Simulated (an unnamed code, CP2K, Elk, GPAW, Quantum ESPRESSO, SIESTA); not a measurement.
# One structure in several programs: BaCd₂P₂ (P1, 5 atoms in the cell)

Self-consistent single point, at a second geometry (atoms moved at random). First geometry:

```
Ba(CdP)2
1.0
    4.39505     0.00000     0.00000
   -2.19752     3.80622     0.00000
    0.00000     0.00000     7.54251
Ba Cd P
1 2 2
Cartesian
  0.00000   0.00000   0.00000
  2.19753   1.26874   2.78839
  0.00000   2.53748   4.75412
  2.19753   1.26874   5.51787
  0.00000   2.53748   2.02464
```

Second geometry:
```xyz
5
Lattice="4.3950 0.0000 0.0000 -2.1975 3.8062 0.0000 0.0000 0.0000 7.5425" Properties=species:S:1:pos:R:3 pbc="T T T"
Ba     0.0164    -0.0006     0.0312
Cd     2.1924     1.2679     2.7658
Cd    -0.0544     2.4990     4.7519
P      2.3005     1.2336     5.5545
P     -0.0597     2.6126     1.9817
```

Shared settings, as the unnamed code writes them: kpoints.mp_grid.grid = 5 5 3; scf.occupations.method = fermi_dirac; scf.occupations.width = 0.01 eV. Potentials and cutoffs stand in the table.

```json
[
 {"code": "GPAW", "model": "LDA (Perdew-Wang 92), GPAW PAW datasets LDA (gpaw-data 1.0.1)", "ΔF from the first geometry (meV/atom)": "18.4", "pressure (GPa)": "-2.81", "largest force (eV/Å)": "0.717", "gap on the mesh (eV)": "0.527", "cutoff": "600 eV"},
 {"code": "SIESTA", "model": "LDA PW92, numerical atomic orbitals DZP, PseudoDojo LDA standard norm-conserving potentials (rewritten from UPF to PSML)", "ΔF from the first geometry (meV/atom)": "26.5", "pressure (GPa)": "-3.32", "largest force (eV/Å)": "0.912", "gap on the mesh (eV)": "0.536", "cutoff": "grid 300 Ry"},
 {"code": "CP2K", "model": "LDA (Pade form), GPW, DZVP-MOLOPT-SR-GTH basis, GTH-PADE potentials (GTH_POTENTIALS)", "ΔF from the first geometry (meV/atom)": "18.2", "pressure (GPa)": "-1.83", "largest force (eV/Å)": "0.739", "gap on the mesh (eV)": "0.522", "cutoff": "grid 500 Ry"},
 {"code": "unnamed code", "model": "LDA (PW92), PAW files made with PBE", "ΔF from the first geometry (meV/atom)": "17.2", "pressure (GPa)": "-2.98", "largest force (eV/Å)": "0.693", "gap on the mesh (eV)": "0.580", "cutoff": "default"},
 {"code": "Quantum ESPRESSO", "model": "LDA (PZ), GBRV 1.5 ultrasoft (LDA) pseudopotentials", "ΔF from the first geometry (meV/atom)": "17.4", "pressure (GPa)": "-2.84", "largest force (eV/Å)": "0.703", "gap on the mesh (eV)": "0.550", "cutoff": "40 Ry"},
 {"code": "Elk", "model": "LDA (PW92), all-electron FP-LAPW, Elk's shipped species files, default APW+lo basis", "ΔF from the first geometry (meV/atom)": "–", "pressure (GPa)": "–", "largest force (eV/Å)": "–", "gap on the mesh (eV)": "0.572", "cutoff": "default"}
]
```

Size of the force on each atom (eV/Å): Sizes of forces hide their directions.

```json
[
 {"code": "GPAW", "Ba1": "0.218", "Cd2": "0.365", "Cd3": "0.577", "P4": "0.717", "P5": "0.591"},
 {"code": "SIESTA", "Ba1": "0.319", "Cd2": "0.686", "Cd3": "0.769", "P4": "0.912", "P5": "0.853"},
 {"code": "CP2K", "Ba1": "0.232", "Cd2": "0.405", "Cd3": "0.629", "P4": "0.739", "P5": "0.582"},
 {"code": "unnamed code", "Ba1": "0.213", "Cd2": "0.360", "Cd3": "0.579", "P4": "0.693", "P5": "0.551"},
 {"code": "Quantum ESPRESSO", "Ba1": "0.217", "Cd2": "0.365", "Cd3": "0.591", "P4": "0.703", "P5": "0.558"}
]
```

A dash marks a value that a program does not give, or that is left out as unsure.

Gaps are read on the mesh.

The spread over the programs that give each value: ΔF from the first geometry within 9.3 meV/atom; pressure within 1.49 GPa; largest force within 0.219 eV/Å; gap on the mesh within 0.058 eV.

SIESTA and CP2K use small atom-centred bases, whose incompleteness enters pressures, forces and empty levels differently from a plane-wave cutoff. Elk treats all electrons, but the usual bases taken here (sphere radii, linearisation, local orbitals, empty states) were not tested for convergence, so the values are no reference for the others. The unnamed code's pressure is given at a fixed set of plane waves, as the other plane-wave codes print theirs. The same LDA comes in different parametrisations, which differ slightly. In the pressure, CP2K (by 1.01) lies more than 1 GPa from the median of the plane-wave programs. In the force vectors, SIESTA (by 0.413) lies more than 0.08 eV/Å from the median of the plane-wave programs.

The starting cell comes from a database of computed structures (which also holds hypothetical and non-ambient phases and stackings), without a prior relaxation at this level. Its lattice was rescaled by a random factor within 2.5 % of one. For this run, on top of that: atoms moved at random.

Keys are those of the unnamed code.
